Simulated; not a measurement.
InP, response to strain

Consider InP in the zinc blende structure (space group F-43m, No. 216).

```
InP
1.0
    0.00000     2.97990     2.97990
    2.97990     0.00000     2.97990
    2.97990     2.97990     0.00000
P In
1 1
Direct
  0.75000   0.75000   0.75000
  0.00000   0.00000   0.00000
```

Cartesian axes are those of the cell as printed.

Strains are applied to the cell and any free atomic positions relax; under biaxial strain the out-of-plane vector relaxes too; under stress the whole cell relaxes.

Computed with plane-wave PAW DFT at the PBE level (unnamed code 420 eV), no SOC, earlier PAW set.

Notes on the quantities. energy relative to the base: free energy F.

```csv
change,energy relative to the base,band gap,volume per atom
base,0 meV/atom,0.44 eV,26.46 Å³
"biaxial strain −3.70 %, plane normal [001], relaxed out of plane",+21 meV/atom,0.49 eV,25.48 Å³
isotropic strain −5.47 %,+163 meV/atom,1.35 eV,22.35 Å³
isotropic strain −5.28 %,[?],[?],22.49 Å³
uniaxial strain ε_yy = +3.58 %,+8.9 meV/atom,0.19 eV,27.41 Å³
uniaxial strain ε_zz = +0.46 %,+0.2 meV/atom,0.41 eV,26.58 Å³
uniaxial strain ε_zz = +1.82 %,+2.3 meV/atom,0.31 eV,26.94 Å³
uniaxial strain ε_zz = +3.12 %,+6.8 meV/atom,0.22 eV,27.29 Å³
"uniaxial stress, 3 GPa tension along z",+12 meV/atom,0.22 eV,26.89 Å³
"uniaxial stress, 0.5 GPa compression along x",+0.4 meV/atom,0.42 eV,26.38 Å³
```

### Question
What belongs in the blanks?

### Answer

- isotropic strain −5.28 %, energy relative to the base: +150 meV/atom
- isotropic strain −5.28 %, band gap: 1.32 eV

Semilocal Kohn–Sham gaps tend to fall short of experiment. Beyond what the load breaks, stability against distortions was not tested. The zero or small gap of InP under uniaxial strain ε_yy = +3.58 %, InP under uniaxial strain ε_zz = +3.12 % and InP under uniaxial stress, 3 GPa tension along z can change with the level of theory.
